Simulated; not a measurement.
Surface energy of the (321) surface of fcc La in its 1x1 cell, outermost plane spacing 0.71 Å in the ideal cut, worked from total energies, which count from the potentials' own zero.

The numbers are results of RPBE, at the PBE geometry (plane waves to 420 eV, PAW), not measurements.

Model: 15-atom slab, 9.9 Å thick at the start (thin: gaps and levels are the slab's own), 6x5x1 mesh, Fermi-Dirac 0.1 eV, dipole correction, single point; on the structure that PBE left under its start's symmetry; no spin, no spin-orbit, no U.

```csv
quantity,value
"slab, La15",-93891.3533 eV
"bulk cell, La, on the slab's in-plane mesh",-6259.7427 eV
area of one face,52.258 Å²
```

### Question
What surface energy follows, as the mean over the slab's two faces?

### Answer
the slab holds N = 15 bulk cells, so E(slab) − N·E(bulk) = 4.787 eV. Divided by 2A = 104.52 Å² this is 45.8 meV/Å², and with 1 eV/Å² = 16.02 J/m², γ = 0.73 J/m².
